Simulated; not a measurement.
# Ba, response to strain

The reference is Ba in the bcc (W type) structure (space group Im-3m, No. 229; a = 5.024 Å; relaxed with 0.1 eV smearing). Axes: x, y, z lie along the cube axes.

Strains are applied to the cell and any free atomic positions relax; under biaxial strain the out-of-plane vector relaxes too.

Level of theory: PBE (PAW, without spin-orbit coupling).

Candidates:
(a) biaxial strain −1.59 %, plane normal [001], relaxed out of plane
(b) biaxial strain −4.36 %, plane normal [111], relaxed out of plane
(c) uniaxial strain ε_yy = +0.44 %

Notes on the quantities. energy relative to the base: free energy F.

Question: Order them by energy relative to the base, lowest first.

Answer: (c) uniaxial strain ε_yy = +0.44 % (0.0 meV/atom), (a) biaxial strain −1.59 %, plane normal [001], relaxed out of plane (+0.9 meV/atom), (b) biaxial strain −4.36 %, plane normal [111], relaxed out of plane (+19 meV/atom)

Stability against distortions was not tested.
